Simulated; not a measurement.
Band structure of As (P-1, 2 atoms in the cell).

```
CELL_PARAMETERS angstrom
      1.87741     1.08392     3.70434
     -1.87741     1.08392     3.70434
      0.00000    -2.16785     3.70434
ATOMIC_POSITIONS crystal
  As 0.21578 0.22546 0.22706
  As 0.78422 0.77454 0.77294
```

Method: PBE, PAW files (plane waves).

Settings: basis.ecutwfc = 30.9 Ry; kpoints.mp_grid.grid = 7 7 7; hamiltonian.xc = pbe; hamiltonian.pseudopotentials = {kind: paw} (the program's default PAW files); scf.occupations.method = fermi_dirac; scf.occupations.width = 0.0073 Ry; kpoints.band_path.path = [[0.0, 0.0, 0.0], [0.5, 0.0, 0.0], [0.5, 0.22374676, -0.22374676]]; kpoints.band_path.npoints = 8.

The starting cell comes from a database of computed structures (which also holds hypothetical and non-ambient phases and stackings), without a prior relaxation at this level. Its atoms were displaced at random from the sites of space group no. 166.

Levels in eV from the Fermi level, bands 12 to 18:
| point | 12 | 13 | 14 | 15 | 16 | 17 | 18 |
|---|---|---|---|---|---|---|---|
| Γ | -6.20 | -2.58 | -2.11 | -1.84 | 1.21 | 2.48 | 2.84 |
| L | -10.71 | -3.15 | -3.13 | -0.54 | -0.39 | 0.38 | 1.85 |
| B1 | -10.74 | -5.74 | -4.99 | -1.63 | 1.28 | 5.05 | 5.43 |

Bands cross the Fermi level along this path, so the cell is metallic at this level.

Keys are those of the program.
